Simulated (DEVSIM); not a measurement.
Structure: Pt/ZrO2/p-In0.53Ga0.47As capacitor, at 250 K.

```tsv
layer (left to right)	material	thickness (nm)	Na (cm⁻³)
1	ZrO2	2.60	-
2	In0.53Ga0.47As	5400	2.2e15
```

Metal gate on the left, work function 5.6 eV. Fixed charge at the semiconductor interface -1.8e10 cm⁻² (in units of +e); no interface traps.

The device is made up for the run: typed textbook-type constants, with dimensions and the other settings drawn at random. Values at 300 K; Nc and Nv go as T^1.5, mobilities as T to minus their exponent, the gap by Varshni's rule with the affinity fixed.

```csv
parameter,ZrO2,In0.53Ga0.47As
gap (eV),5.7,0.74
affinity (eV),2.6,4.51
permittivity,25,13.9
Nc (cm⁻³),-,2.1e17
Nv (cm⁻³),-,7.7e18
Varshni α (eV/K),-,0.00035
Varshni β (K),-,190
```

DEVSIM, 1D Poisson equation in equilibrium, Boltzmann statistics, complete ionisation; no quantum confinement or tunnelling. Metal contacts follow the ideal Schottky-Mott rule: no Fermi-level pinning, no interface dipoles.

### Question
Tabulate band edges, carrier densities and field at 0.8 V on the gate.

### Answer
Energies count from the Fermi level of the right contact; mesh points crowd at the junctions.

| x (μm) | Ec (eV) | Ev (eV) | n (cm⁻³) | p (cm⁻³) | field (V/cm) |
|---|---|---|---|---|---|
| 0.000 | 2.200 | -3.500 | < 1e2 | < 1e2 | 8200 |
| 0.0009474 | 2.201 | -3.499 | < 1e2 | < 1e2 | 8200 |
| 0.001855 | 2.201 | -3.498 | < 1e2 | < 1e2 | 8200 |
| 0.002769 | 0.292 | -0.462 | 2.0e11 | 2.8e9 | 12000 |
| 0.005112 | 0.295 | -0.459 | 1.8e11 | 3.2e9 | 12000 |
| 0.009447 | 0.301 | -0.454 | 1.4e11 | 4.1e9 | 12000 |
| 0.01890 | 0.312 | -0.443 | 8.2e10 | 7.0e9 | 12000 |
| 0.04969 | 0.348 | -0.407 | 1.6e10 | 3.7e10 | 11000 |
| 0.1066 | 0.406 | -0.348 | 1.0e9 | 5.6e11 | 9500 |
| 0.2231 | 0.497 | -0.257 | 1.5e7 | 3.8e13 | 6200 |
| 0.4848 | 0.577 | -0.178 | 380000 | 1.5e15 | 850 |
| 1.337 | 0.585 | -0.170 | 260000 | 2.2e15 | ≈ 0 |
| 2.880 | 0.585 | -0.170 | 260000 | 2.2e15 | ≈ 0 |
| 4.246 | 0.585 | -0.170 | 260000 | 2.2e15 | ≈ 0 |
| 4.985 | 0.585 | -0.170 | 260000 | 2.2e15 | ≈ 0 |
| 5.212 | 0.585 | -0.170 | 260000 | 2.2e15 | ≈ 0 |
| 5.313 | 0.585 | -0.170 | 260000 | 2.2e15 | ≈ 0 |
| 5.362 | 0.585 | -0.170 | 260000 | 2.2e15 | ≈ 0 |
| 5.389 | 0.585 | -0.170 | 260000 | 2.2e15 | ≈ 0 |
| 5.397 | 0.585 | -0.170 | 260000 | 2.2e15 | ≈ 0 |
| 5.401 | 0.585 | -0.170 | 260000 | 2.2e15 | ≈ 0 |
| 5.403 | 0.585 | -0.170 | 260000 | 2.2e15 | ≈ 0 |
